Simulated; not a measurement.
The reference is NaI in the rock salt structure (space group Fm-3m, No. 225; a = 6.4021 Å). Axes: x, y, z lie along the cube axes.

Calculations: plane-wave PAW DFT at the PBEsol level (unnamed code 420 eV), scalar-relativistic without spin-orbit coupling.

Strains are applied to the cell and any free atomic positions relax; under biaxial strain the out-of-plane vector relaxes too.

One change was made to it. Results:

The band gap decreases by 0.02 eV, from 3.60 eV to 3.58 eV; the valence-band top at Γ (three highest levels, from the VBM) changes from 0.00, 0.00, 0.00 eV to 0.00, 0.00, -0.20 eV; the pressure (mean of the normal stresses, compression positive) grows by 0.396 GPa, from 0.01 GPa to 0.40 GPa.

Q: Which of these changes matches the shifts?
A. biaxial strain −2.08 %, plane normal [111], relaxed out of plane
B. biaxial strain +1.25 %, plane normal [111], relaxed out of plane
C. biaxial strain −0.83 %, plane normal [111], relaxed out of plane
D. biaxial strain +0.83 %, plane normal [111], relaxed out of plane
E. biaxial strain +1.67 %, plane normal [111], relaxed out of plane

A: A, biaxial strain −2.08 %, plane normal [111], relaxed out of plane. For comparison, the valence-band top at Γ in the other runs: biaxial strain +1.67 %, plane normal [111], relaxed out of plane gives 0.00, -0.14, -0.14 eV; biaxial strain −0.83 %, plane normal [111], relaxed out of plane gives 0.00, 0.00, -0.08 eV; biaxial strain +1.25 %, plane normal [111], relaxed out of plane gives 0.00, -0.11, -0.11 eV; biaxial strain +0.83 %, plane normal [111], relaxed out of plane gives 0.00, -0.07, -0.07 eV.

With I present, leaving out spin-orbit coupling can change the band edges. No phonon test of stability was made.
